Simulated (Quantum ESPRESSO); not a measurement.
Sensitivity of a calculation on Mg₁₄GaBi (P-6m2, 16 atoms in the cell) to its settings

Mg$_{14}$GaBi is taken in the hexagonal space group P-6m2 (No. 187), Pearson symbol hP16. Cell: a = 6.3957 Å, b = 6.3957 Å, c = 10.3351 Å, α = 90.00°, β = 90.00°, γ = 120.00°. Mg1 on 3j is coordinated by 10 Mg at 3.126–3.206 Å and 2 Ga at 3.198 Å (anticuboctahedral). Mg2 on 3k sees 10 Mg at 3.167–3.215 Å and 2 Bi at 3.198 Å (anticuboctahedral). Mg3 on 6n is surrounded by 10 Mg at 3.126–3.238 Å and 1 Ga at 3.145 Å and 1 Bi at 3.234 Å (anticuboctahedral). Mg4 on 2i is surrounded by 12 Mg at 3.167–3.199 Å (anticuboctahedral). Ga on 1a has 12 Mg at 3.145–3.198 Å (anticuboctahedral). Bi on 1b sees 12 Mg at 3.198–3.234 Å (anticuboctahedral). (Neighbours: up to the widest gap in distance over summed covalent radii, below 1.35, at either atom.)

Base run A: PBEsol, PseudoDojo standard norm-conserving (PBESOL) pseudopotentials run with Quantum ESPRESSO, self-consistent single point.

Its settings: ecutwfc = 85 Ry; occupations = smearing; smearing = marzari-vanderbilt; degauss = 0.0073499 Ry; potentials = {Mg: Mg.upf, Ga: Ga.upf, Bi: Bi.upf}; K_POINTS = automatic 3 3 2 0 0 0; conv_thr = 1e-10 Ry; mixing_beta = 0.7.

The starting cell comes from a database of computed structures (which also holds hypothetical and non-ambient phases and stackings), without a prior relaxation at this level.

ΔF is the free energy per atom less that of run A. All runs keep the 3 × 3 × 2 k-mesh, which is coarse for a metal, so the shifts with smearing or tetrahedra hold for this mesh only. 

Run A gave: pressure (GPa) -0.92; largest force (eV/Å) 0.127.

Runs:
- B: conv_thr: 1e-10 Ry → 7.3e-05 Ry
- C: lattice scaled by 1.015
- D: degauss: 0.0073499 Ry → 0.02205 Ry
- E: nbnd: default → 88 (fewer bands than the default for a metal, so partly filled states are cut off)
- F: smearing: marzari-vanderbilt → methfessel-paxton; degauss: 0.0073499 Ry → 0.02205 Ry
- G: ecutwfc: 85 Ry → 110 Ry
- H: occupations: smearing → tetrahedra_lin; smearing: marzari-vanderbilt → default; degauss: 0.0073499 Ry → default
- I: diago_full_acc: default → true
- J: mixing_beta: 0.7 → 0.8

### Question
What does run G change against A?

### Answer
The free energy hardly moves (within 1 meV/atom), the pressure hardly changes (-0.92 to -0.91 GPa) and the largest force goes from 0.127 to 0.122 eV/Å.

### Question
What does run F change against A?

### Answer
The free energy goes down by 1.8 meV/atom, the pressure stays at -0.92 GPa and the largest force moves little (0.127 to 0.128 eV/Å).

| run | ΔF (meV/atom) | pressure (GPa) | largest force (eV/Å) |
|---|---|---|---|
| A | 0.00 | -0.92 | 0.127 |
| B | 0.03 | -0.97 | 0.111 |
| C | 10.9 | -2.35 | 0.104 |
| D | -0.97 | -0.92 | 0.124 |
| E | 2.5 | -0.95 | 0.123 |
| F | -1.84 | -0.92 | 0.128 |
| G | -0.39 | -0.91 | 0.122 |
| H | 13.0 | -1.06 | 0.131 |
| I | 0.00 | -0.92 | 0.127 |
| J | 0.00 | -0.92 | 0.127 |
